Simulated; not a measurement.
Base system: GaN in the wurtzite structure (space group P6_3mc, No. 186; a = 3.2184 Å, c = 5.2432 Å). Axes: x lies along a and z along c of the hexagonal cell.

The values are results of Kohn–Sham DFT with the PBE functional, run with PAW and 420 eV plane waves, no SOC, not measurements.

Strains are applied to the cell and any free atomic positions relax.

One change was made to it. Results:

```csv
quantity,base,after
energy relative to the base (free energy F),0 meV/atom,+0.2 meV/atom
electron mass,"0.14 mₑ along c, 0.16 mₑ across (at Γ)","0.14 mₑ along z, 0.16 mₑ across (at Γ)"
gap character,direct at Γ,direct at Γ
"pressure (mean of the normal stresses, compression positive)",0.00 GPa,0.00 GPa
"valence-band top at Γ (three highest levels, from the VBM)","0.00, 0.00, -0.04 eV","0.00, -0.01, -0.05 eV"
```

Question: Which change produced these results?
A) tensor shear ε_xz = +0.33 %
B) tensor shear ε_xz = +2.00 %
C) tensor shear ε_xz = +1.67 %
D) tensor shear ε_xz = +1.33 %

Answer: A, tensor shear ε_xz = +0.33 %. For comparison, the energy relative to the base in the other runs: tensor shear ε_xz = +1.67 % gives +3.7 meV/atom; tensor shear ε_xz = +2.00 % gives +5.3 meV/atom; tensor shear ε_xz = +1.33 % gives +2.3 meV/atom.

Effective masses come from finite differences of ±0.01 Å⁻¹. Whether these cells are dynamically stable was not tested. Labels are those of the standard path for the cell's own space group.
